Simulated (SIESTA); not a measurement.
**How far to go with the SCF threshold: zincblende-type MgS (R3m with one atom displaced, 2 atoms in the cell)**

```xyz
2
Lattice="0.0000 2.8473 2.8473 2.8473 0.0000 2.8473 2.8473 2.8473 0.0000" Properties=species:S:1:pos:R:3 pbc="T T T"
Mg     0.0289     0.0289     0.0289
S      4.2709     4.2709     4.2709
```

Level of theory: SIESTA with LDA PW92, numerical atomic orbitals DZP, PseudoDojo LDA standard norm-conserving potentials (rewritten from UPF to PSML).

Base settings: XC.functional = LDA; XC.authors = PW92; potentials = PseudoDojo LDA standard; PAO.BasisSize = DZP; PAO.EnergyShift = 0.005 Ry; MeshCutoff = 350 Ry; kgrid.MonkhorstPack = 8 8 8; OccupationFunction = FD; ElectronicTemperature = 10 K; MaxSCFIterations = 150.

In this ladder: SCF.DM.Tolerance = default; SCF.DM.Converge = false; SCF.H.Converge = false; SCF.FreeE.Converge = true.

The mesh stays at the base's, so the ladder's end is converged at best in this setting alone.

Only quantities that move along the ladder and can be compared are tabulated.

The starting cell comes from a database of computed structures (which also holds hypothetical and non-ambient phases and stackings), without a prior relaxation at this level. Its lattice was rescaled by up to half a per cent. One atom was moved a little off its site on purpose, which lowers the zincblende symmetry to R3m. The stable phase of MgS is rocksalt, not this one. Values carry the incompleteness of an atom-centred basis.

Steps (SCF.FreeE.Tolerance): 1.0E-01 eV; 1.0E-02 eV; 1.0E-03 eV; 1.0E-04 eV; 1.0E-05 eV; 1.0E-06 eV; 1.0E-07 eV; 1.0E-08 eV; 1.0E-10 eV; 1.0E-12 eV.

Question: What is the coarsest SCF.FreeE.Tolerance that holds the free energy within 2 meV/atom of the last step, with all finer ones?

Answer: 1.0E-04 eV; the step before is off by 3.8 meV/atom.

Question: What is the coarsest SCF.FreeE.Tolerance that holds the pressure within 0.2 GPa of the last step, with all finer ones?

Answer: 1.0E-04 eV; the step before is off by 0.36 GPa.

Question: What is the coarsest SCF.FreeE.Tolerance that holds the gap on the mesh within 0.05 eV of the last step, with all finer ones?

Answer: 1.0E-04 eV; the step before is off by 0.097 eV.

```tsv
SCF.FreeE.Tolerance	free energy less the last step's (meV/atom)	pressure (GPa)	gap on the mesh (eV)
1.0E-01 eV	3.78	-1.16	3.180
1.0E-02 eV	3.78	-1.16	3.180
1.0E-03 eV	3.78	-1.16	3.180
1.0E-04 eV	0.00	-0.80	3.084
1.0E-05 eV	0.00	-0.80	3.084
1.0E-06 eV	0.00	-0.80	3.084
1.0E-07 eV	0.00	-0.80	3.084
1.0E-08 eV	0.00	-0.80	3.084
1.0E-10 eV	0.00	-0.80	3.084
1.0E-12 eV	0.00	-0.80	3.084
```

Two neighbours can agree and both be off: 1.0E-01 eV and 1.0E-02 eV differ by 0.00 meV/atom in the free energy, yet lie about 3.8 meV/atom from the last step.
